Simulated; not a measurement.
Effective masses and thermopower of LiF under load (space group I4/mmm)

Input:

```
CELL_PARAMETERS angstrom
      0.00000     1.97238     2.02777
      1.97238     0.00000     2.02777
      1.97238     1.97238     0.00000
ATOMIC_POSITIONS crystal
  Li 0.00000 0.00000 0.00000
  F  0.50000 0.50000 0.50000
```

All values below come from PBE, rigid bands (plane waves, PAW, scalar-relativistic). Condition of this run: biaxial stress in (001) of 2.4 GPa (compression positive) (the target of the relaxation). How the cell was made: cell and atoms relaxed with PBEsol, then loaded as said.

* **band gap**: 9.36 eV
* **electron conductivity mass (300 K, dilute)**: 0.92 mₑ
* **hole conductivity mass (300 K, dilute)**: 3.6 mₑ
* **effective density of states N_c (300 K)**: 2.2e19 cm⁻³
* **effective density of states N_v (300 K)**: 6.3e20 cm⁻³
* **density-of-states mass, electrons**: 0.92 mₑ
* **density-of-states mass, holes**: 8.5 mₑ
* **Seebeck coefficient, n-type 1e19 cm⁻³, 300 K**: -286 μV/K
* **best n-type power factor at 300 K for τ = 10 fs (best axis; densities from 1e16 to 1e21 cm⁻³ tried, whether or not they can be reached)**: 4.0 μW/(cm·K²) at 1e20 cm⁻³
* **Seebeck coefficient, p-type 1e19 cm⁻³, 300 K**: 640 μV/K

Rigid bands; masses and Seebeck coefficients take one relaxation time τ for all states and one kind of carrier; polarons and phonon drag are left out. Spin-orbit coupling is left out. Geometry: cell and atoms relaxed with PBEsol.
